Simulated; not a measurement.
**Unnamed-code run on SiO2 (P3_121, 9 atoms in the cell): self-consistent single point**

Method: HSE06, PAW files made with PBE (plane waves; the unnamed code).

This input was run:

Unnamed-code input:
```yaml
crystal:
  lattice:
    - [4.89875100, 0.00000000, 0.00000000]
    - [-2.44937500, 4.24244300, 0.00000000]
    - [0.00000000, 0.00000000, 5.41337700]
  atoms:
    - { symbol: Si, position: [0.53109000, 0.53109000, 0.00000000] }
    - { symbol: Si, position: [0.46891000, 0.00000000, 0.33333300] }
    - { symbol: Si, position: [0.00000000, 0.46891000, 0.66666700] }
    - { symbol: O, position: [0.26922000, 0.41339000, 0.78489000] }
    - { symbol: O, position: [0.58661000, 0.85583000, 0.11822300] }
    - { symbol: O, position: [0.14417000, 0.73078000, 0.45155700] }
    - { symbol: O, position: [0.41339000, 0.26922000, 0.21511000] }
    - { symbol: O, position: [0.85583000, 0.58661000, 0.88177700] }
    - { symbol: O, position: [0.73078000, 0.14417000, 0.54844300] }
basis:
  ecutwfc: 30.9 Ry
kpoints:
  mp_grid: { grid: [4, 4, 3] }
hamiltonian:
  xc: hse06
  pseudopotentials: { paw: { folder: ./paw }, kind: paw }
scf:
  occupations: { method: fixed }
output:
  forces: true
  eigenvalues: true
  stress: true
```

Log, with long lists cut:

```
WARN the atoms were moved onto the symmetric positions of the space group found under crystal.symmetry.tolerance 1.0e-5 (fractional …
WARN output.stress: scf.convergence.dr2_threshold = 1e-7 eV (the SCF's general default) is looser than the 9e-10 eV advised for a printed stress (1e-10 eV for …
WARN output.stress: scf.exx.energy_threshold = 1e-6 eV is looser than the 9e-8 eV advised for a stress under a hybrid functional (1e-8 eV for each atom of the …
WARN dft: RAYON_NUM_THREADS=1 ignored (pool sized by the plan → 1); use --threads N
Pseudopotentials: kind: paw
Pseudopotential: Si, paw, valence charge 4
Pseudopotential: O, paw, valence charge 6
davidson cushion auto → on  (no smearing: the cushion is to keep the highest requested band from converging to the state above it …
Crystal: 9 atoms, lattice volume = 112.504 Å³
Basis set: ecut = 420.4159175005146 eV, 2197 PW (Γ), exchange–correlation on 72×72×80 points (8 copies of the dense FFT grid, shifted against one another)
Bands: 33, of which v1, the nominal top of the filled ones, is band 24 counted from 1 (23 counted from 0)
Symmetry: 6 space group operations
Space group: P3121 (ITA 152), of the structure as read, at distance tolerance 4.8e-5 Å
k-points: 9 of 48 (time reversal used)
PAW frozen core: Si, regenerated for the run's functional, and the local potential with it
PAW frozen core: O, regenerated for the run's functional, and the local potential with it
Initial density: superposition of atomic densities (chi_scale 0.1, normalization cell, long waves kept (reshape's long-wave potential 0.01 eV rms))
Initial wavefunctions: pseudopotential atomic-orbital guess
Eigensolver: davidson
Functional: x = pbe(κ = 0.804, μ = 0.2195149727645171), c = pbe(β = 0.06672455060314922), warm-up for x = pbe(κ = 0.804, μ = 0.2195149727645171) + 0.25 (exact − pbe) at short range (hse, ω = 0.20786987370883472 Å⁻¹), c = pbe(β = [...]
   [... inner SCF lines left out ...]
SCF 1 stopped early in 5 iterations: F = -5322.147314 eV  dr2 = 1.32e-3
Functional: x = pbe(κ = 0.804, μ = 0.2195149727645171) + 0.25 (exact − pbe) at short range (hse, ω = 0.20786987370883472 Å⁻¹), c = pbe(β = 0.06672455060314922); HSE06 as pw.x's `hse` composes it (authors' and Libxc's form: `xc: wpbeh`)
Exchange kernel: α = 0.2500, screened, ω = 0.2079 Å⁻¹, Wigner–Seitz truncation, v(0) = 1041.4264 eV·Å³, q-mesh 4×4×3, nearest image of the exchange supercell L = 16.24 Å, pair-density grid 24×24×27, without the augmentation charges, whose exchange [...]
SCF 2 stopped early in 6 iterations: F = -5323.261988 eV  dr2 = 6.10e-7
hybrid outer 1: dexx = +1.594e-2 eV, tail = 2.75e-5 eV
Exchange kernel: α = 0.2500, screened, ω = 0.2079 Å⁻¹, Wigner–Seitz truncation, v(0) = 1041.4264 eV·Å³, q-mesh 4×4×3, nearest image of the exchange supercell L = 16.24 Å, pair-density grid 24×24×27, without the augmentation charges, whose exchange [...]
SCF 3 converged in 5 iterations: F = -5323.262187 eV  dr2 = 8.60e-10
hybrid outer 2: dexx = +2.587e-7 eV, tail = 8.82e-9 eV, Δε = 7.67e-4 eV (about 1.60e-5 eV left of the loop's levels), ΔF = 1.84e-3 eV/Å (tail 2.28e-4)
hybrid SCF converged: 2 outer / 11 inner (+5 warm-up), last move |dexx| = 2.59e-7 eV, tail = 8.82e-9 eV
Stability not checked (fock_operator)
Free energy (F): -5323.262187 eV
Frozen-core exchange: fock
Harris-Foulkes:  -5323.262187 eV  (|F-HF|=4.22e-10)
Internal energy: -5323.262187 eV  (E = F + TS)
E sigma→0 (E₀):  -5323.262187 eV
Fermi energy:    1.193128 eV
--- Per-component energies (eV) ---
  E_band       = -291.926583
  E_kinetic    = 1176.857064
  E_local      = -2923.744628  (includes V_loc(G=0)·N_el)
  E_nonlocal   = 372.489803
  E_hartree    = 1073.903530
  E_xc         = -486.221954
  E_vxc        = -557.770359  (∫ρ·V_xc dr)
  E_exx        = -138.541928  (= α·E_x^exact, valence–valence)
  E_paw        = -2500.019789  (= ΣΔE_a)
  E_vpaw       = -230.486644  (= ΣTr[D̂ρ^β])
  E_aug_tail   = 0.004944  (compensation charges beyond the density's cutoff)
  E_ewald      = -1897.651928
  E_core_change = -0.337308  (= ΣΔE_core)
  E_smearing   = -0.000000  (= −TS)
  E_closure    = 0.000006  (closes the sum)
  Σ components = -5323.262187   (vs F -5323.262187, Δ=-1.82e-12)
--- Forces (eV/Å), atoms counted from 1 ---
  atom   1  Si    -0.00429039    -0.00743117    -0.00000000
  atom   2  Si     0.00858077    -0.00000000    -0.00000000
  atom   3  Si    -0.00429039     0.00743117     0.00000000
  atom   4  O      0.01835403    -0.05098508    -0.02995835
  atom   5  O      0.03497736     0.04138759    -0.02995835
  atom   6  O     -0.05333139     0.00959749    -0.02995835
  atom   7  O     -0.05333139    -0.00959748     0.02995835
  atom   8  O      0.01835403     0.05098508     0.02995835
  atom   9  O      0.03497736    -0.04138760     0.02995835
  max |Σ_I F_I| component: 3.47e-17 eV/Å
--- Stress (GPa, compression-positive) ---
        2.373087       0.000000       0.000000
        0.000000       2.373087       0.000000
        0.000000       0.000000       2.058826
  P = ⅓ Tr σ = 2.2683 GPa (22.683 kbar)
  The stress holds the Pulay correction. Without it, at fixed plane waves, as pw.x and ABINIT print it: P = 2.0371 GPa
--- Band table (eV; the first three rows and the last of 9) ---
  k-point 0: bands = ["-19.7760", "-18.1679", "-18.1679", "-17.4783", "-17.4548", "-17.4548", "-7.3908", "-7.3908", "-4.4517", "-4.3489", "-4.2119", "-4.2119", "-1.9122", "-1.9122", "-1.6630", "-1.3816", "-0.3030", "-0.3030", "-0.2800", "0.1482", [...]
  k-point 1: bands = ["-19.5497", "-18.9412", "-17.5945", "-17.4773", "-17.4715", "-17.4351", "-8.4039", "-5.9356", "-4.8418", "-4.5711", "-4.5018", "-3.6754", "-1.9004", "-1.6449", "-1.5294", "-1.0481", "-0.7525", "-0.5967", "-0.4637", "-0.3621", [...]
  k-point 2: bands = ["-19.5862", "-18.3772", "-18.1404", "-17.5345", "-17.4895", "-17.4632", "-7.4730", "-6.9881", "-4.5175", "-4.4738", "-4.3292", "-3.8767", "-2.1139", "-1.7789", "-1.6057", "-1.0945", "-0.8668", "-0.4094", "-0.3498", "0.0600", [...]
  k-point 8: bands = ["-19.1976", "-18.7428", "-18.1818", "-17.5605", "-17.5308", "-17.4878", "-7.4270", "-6.2957", "-5.4672", "-4.3110", "-3.9931", "-3.8404", "-2.1783", "-1.9078", "-1.5303", "-1.1318", "-0.8376", "-0.6399", "-0.1563", "0.0322", [...]
```

The run converged, with 16 iterations in all over 3 SCF loops.

The starting cell comes from a database of computed structures (which also holds hypothetical and non-ambient phases and stackings), without a prior relaxation at this level. Its lattice was rescaled by a random factor within 2.5 % of one. The unnamed code's pressure includes its estimate of the finite-basis (Pulay) stress.

Cost on one core of a shared machine: roughly 30 s.
